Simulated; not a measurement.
System: antifluorite K2O. Method: r²SCANh (PAW).

Settings: plane-wave cutoff 520 eV, 8×8×8 k mesh, Fermi–Dirac smearing 0.01 eV, scalar-relativistic PAW data made under PBE.

A third-order Birch–Murnaghan fit to the energies gives V0 = 21.330 Å³/atom, B0 = 33.4 GPa, B′ = 4.4.

```json
[
 {"V (Å³/atom)": "20.266", "P (GPa)": "…"},
 {"V (Å³/atom)": "20.799", "P (GPa)": "…"},
 {"V (Å³/atom)": "21.294", "P (GPa)": "0.055"},
 {"V (Å³/atom)": "21.866", "P (GPa)": "…"},
 {"V (Å³/atom)": "22.399", "P (GPa)": "…"}
]
```

Task: Estimate the withheld pressures from this fit; the answers are the runs' own values.

Result: 
- 20.266, P (GPa): 1.918
- 20.799, P (GPa): 0.891
- 21.866, P (GPa): -0.785
- 22.399, P (GPa): -1.466

The formula P = (3/2) B0 (x^(7/3) − x^(5/3)) [1 + (3/4)(B′ − 4)(x^(2/3) − 1)] with x = V0/V meets the computed pressures within 0.01 GPa when these rounded values are put in.

Measured, for comparison: equilibrium volume per atom 22.26 Å³/atom (temperature not stated, no zero-point or thermal correction; as tabulated in Syrotyuk et al. (2015), arXiv:1510.06546). Computed (rounded) less measured: equilibrium volume per atom -4.2 %.

The computed numbers hold no vibrational or temperature effects.

Computing time: about 17 core-minutes (a rough figure).

The program is a quantum-chemistry and plane-wave code.
